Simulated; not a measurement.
What Zn interstitial (started 2.06 Å from the nearest host atom) does to ZnO

Consider an 8-atom supercell of ZnO in the wurtzite structure (space group P6_3mc, No. 186; a = 3.2308 Å, c = 5.2158 Å) at its relaxed geometry.

It is then changed as follows: one Zn atom is added in an open site, starting 2.06 Å from the nearest host atom, atoms relaxed at fixed cell, starting from a slightly rattled geometry.

Calculations: PBEsol, without spin-orbit coupling, earlier PAW set. Settings: 5×7×5 k-points, 0.01 eV Fermi–Dirac smearing.

```yaml
pressure: 14.0 GPa (base 0.0 GPa)
largest_displacement_of_a_host_atom_from_its_site_in_the_perfect_cell: 1.69 Å
final_site_of_the_added_atom: 4 O at 2.00–2.12 Å
```

The host lattice rebuilt itself around the added atom, so the final site is not that of an isolated interstitial in wurtzite ZnO. The cell is small, so the values are those of an ordered compound at a high defect concentration; dilute-limit values will differ. The mesh was chosen for an insulator and is coarse for the gapless case. Starting moments died away, though the added neutral Zn brings two electrons beyond those of closed-shell Zn and O ions. The defect cell is spin-polarised and ends with 0.0 μB.
